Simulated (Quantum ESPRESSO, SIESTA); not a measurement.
# Code comparison for SrVO3 (Pm-3m, 5 atoms in the cell)

Self-consistent single point.

```yaml
crystal:
  lattice:
    - [3.78432, 0.00000, 0.00000]
    - [0.00000, 3.78432, 0.00000]
    - [0.00000, 0.00000, 3.78432]
  atoms:
    - { symbol: Sr, position: [0.00000, 0.00000, 0.00000] }
    - { symbol: V, position: [0.50000, 0.50000, 0.50000] }
    - { symbol: O, position: [0.50000, 0.00000, 0.50000] }
    - { symbol: O, position: [0.00000, 0.50000, 0.50000] }
    - { symbol: O, position: [0.50000, 0.50000, 0.00000] }
```

Shared settings, as Quantum ESPRESSO writes them: occupations = smearing; smearing = fermi-dirac; degauss = 0.0073499 Ry; K_POINTS = automatic 9 9 9 0 0 0. Potentials and cutoffs stand in the table.

| code | model | pressure (GPa) | cutoff |
|---|---|---|---|
| Quantum ESPRESSO | PBE+U, GBRV 1.5 ultrasoft (PBE) pseudopotentials | 13.53 | 50 Ry |
| SIESTA | GGA PBE+U, numerical atomic orbitals DZP, PseudoDojo PBE standard norm-conserving potentials (rewritten from UPF to PSML) | 18.78 | grid 300 Ry |

Hubbard term: U V-3d 5 eV, on ortho-atomic projectors in Quantum ESPRESSO and on SIESTA's own localised projectors there.

On both runs: spin polarisation is off; with an odd number of electrons in the cell that forces a metal, and a magnetic state may lie lower. The U value is a test value, and with U on an open shell several self-consistent states can exist.

The spread over the programs that give each value: pressure within 5.25 GPa.

SIESTA uses small atom-centred bases, whose incompleteness enters pressures, forces and empty levels differently from a plane-wave cutoff. The same U acts on different projectors in each program, which moves gaps, moments and pressures.

The starting cell has typed, rounded lattice constants, without a prior relaxation at this level. Its lattice was rescaled by a random factor within 2.5 % of one.

Left out of this page: unnamed code (on a method kept out of this collection); GPAW and FLEUR (not drawn, or without a comparable value).
